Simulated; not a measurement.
We look at the energy of one form of ZrCl4 over another. The value is E(A) − E(B), in meV per atom.

A: ZrCl4 (P2/c), 10 atoms in the cell, k-point mesh 6×6×6 on the run's own vectors.
```xyz
10
Lattice="-1.9650 0.0000 5.8961 6.3486 0.0000 -0.0173 0.0000 7.4489 0.0000" Properties=species:S:1:pos:R:3 pbc="T T T"
Zr     4.8748     6.2124     4.4048
Zr     5.8573     1.2365     1.4567
Cl     4.6855     2.7164     0.0967
Cl    -0.3019     4.7325     5.7821
Cl     0.6806     2.7164     2.8340
Cl     3.7030     4.7325     3.0448
Cl     0.4773     6.6498     2.9216
Cl     3.9063     0.7991     2.9572
Cl     4.8888     6.6498     0.0092
Cl    -0.5052     0.7991     5.8696
```

B: ZrCl4 (P2₁/c), 20 atoms in the cell; this is a structure built by hand that this text hasn't matched to a measured one, k-point mesh 5×4×4 on the run's own vectors.
```yaml
crystal:
  lattice:
    - [0.00000, 6.35230, 0.00000]
    - [-3.01094, 0.00000, 9.87549]
    - [9.94607, 0.00000, -0.95499]
  atoms:
    - { symbol: Zr, position: [0.40822, 0.56473, 0.21037] }
    - { symbol: Zr, position: [0.59178, 0.43527, 0.78963] }
    - { symbol: Zr, position: [0.90822, 0.93527, 0.78963] }
    - { symbol: Zr, position: [0.09178, 0.06473, 0.21037] }
    - { symbol: Cl, position: [0.44886, 0.78081, 0.40131] }
    - { symbol: Cl, position: [0.55114, 0.21919, 0.59869] }
    - { symbol: Cl, position: [0.94886, 0.71919, 0.59869] }
    - { symbol: Cl, position: [0.05114, 0.28081, 0.40131] }
    - { symbol: Cl, position: [0.45647, 0.04236, 0.20001] }
    - { symbol: Cl, position: [0.54353, 0.95764, 0.79999] }
    - { symbol: Cl, position: [0.95647, 0.45764, 0.79999] }
    - { symbol: Cl, position: [0.04353, 0.54236, 0.20001] }
    - { symbol: Cl, position: [0.92874, 0.16102, 0.04089] }
    - { symbol: Cl, position: [0.07126, 0.83898, 0.95911] }
    - { symbol: Cl, position: [0.42874, 0.33898, 0.95911] }
    - { symbol: Cl, position: [0.57126, 0.66102, 0.04089] }
    - { symbol: Cl, position: [0.93925, 0.91895, 0.31197] }
    - { symbol: Cl, position: [0.06075, 0.08105, 0.68803] }
    - { symbol: Cl, position: [0.43925, 0.58105, 0.68803] }
    - { symbol: Cl, position: [0.56075, 0.41895, 0.31197] }
```

Plane-wave PAW calculations with the program, its default PAW set, cutoff 420 eV, 500 eV for r2SCAN. The structures are at rest with PBE+D3(BJ); other levels are single points on them. HSE06 runs on coarser k-point meshes, mended by the PBE difference between the two meshes. Neutral cells; Fermi-Dirac smearing of at most 0.05 eV in the solids, energies taken to zero width. The lattices are those relaxed with PBE+D3(BJ), so at other levels the solids can be strained, which adds to the spread. Larger cells are relaxed from a start prepared with the learned potential CHGNet, on a coarser mesh till forces fall under 0.03 eV/Å, which some starts already meet. A dispersion term (D3(BJ), or D4 for r2SCAN) was computed beside these levels and is taken off wherever the name lacks it. Static lattices, no vibrational contributions. Cells are local rest points, mostly with their start's symmetry.

### Question
Predict the value from r2SCAN.

### Answer
-71 meV/atom for A less B, so ZrCl4 (P2/c) (A) lies lower.

### Question
How does the value move with the functional?

### Answer
```csv
Method,value (meV/atom),less r2SCAN
PBE,-49,22
HSE06,-59,12
```

The levels span 22 meV/atom, from r2SCAN (-71) to PBE (-49).
